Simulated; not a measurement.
```
CELL_PARAMETERS angstrom
      3.57021     0.00000     0.00000
      0.00000     5.04860     0.00000
      0.00000     0.00000    13.76882
ATOMIC_POSITIONS crystal
  Ga 0.00000 0.98555 0.99777
  N  0.50000 0.21494 0.00236
  Ga 0.50000 0.48555 0.11075
  N  0.00000 0.71494 0.10616
  In 0.00000 0.00140 0.22934
  N  0.50000 0.26156 0.22842
  In 0.50000 0.50811 0.35931
  N  0.00000 0.75939 0.36054
  In 0.00000 0.00960 0.48975
  N  0.50000 0.25945 0.48916
  In 0.50000 0.50960 0.61877
  N  0.00000 0.75945 0.61936
  In 0.00000 0.00811 0.74921
  N  0.50000 0.25939 0.74799
  In 0.50000 0.50140 0.87919
  N  0.00000 0.76156 0.88011
```

Calculation: PBE (plane waves to 420 eV, PAW). Scalar-relativistic, without spin–orbit coupling; PBE gaps are too small against experiment. Its k-point mesh 9×6×3, Fermi–Dirac width 0.01 eV.

Task: This cell holds two materials in layers. Name them, and give its gap.

Result: A (110) superlattice of 2 layers of GaN and 6 of InN (both in the zinc blende type), in-plane lattice that of InN; the cell holds Ga2N8In6 (GaN and InN held in this type, which need not be the stable form).
| Quantity | Result |
|---|---|
| PBE gap of the superlattice over the mesh and listed points off it | under 0.05 eV |
